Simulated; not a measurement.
CsCl-type NiAl, treated with PBEsol (PAW).

Numerical settings: plane-wave cutoff 520 eV, 22×22×22 k mesh, Fermi–Dirac smearing of 0.072 eV (width chosen automatically), no spin polarisation, scalar-relativistic PAW data made under PBE.

Computed at the level's own relaxed cell.

```
CELL_PARAMETERS angstrom
      2.86227     0.00000     0.00000
      0.00000     2.86227     0.00000
      0.00000     0.00000     2.86227
ATOMIC_POSITIONS crystal
  Al 0.50000 0.50000 0.50000
  Ni 0.00000 0.00000 0.00000
```

Problem. Give the elastic tensor (Voigt notation, GPa, ions relaxed, in the Cartesian axes of the cell as printed).

Solution. 
```
  224.8   147.3   147.3     0.0     0.0     0.0
  147.3   224.8   147.3     0.0     0.0     0.0
  147.3   147.3   224.8     0.0     0.0     0.0
    0.0     0.0     0.0   128.5     0.0     0.0
    0.0     0.0     0.0     0.0   128.5     0.0
    0.0     0.0     0.0     0.0     0.0   128.5
```

Computed values are for the static lattice.
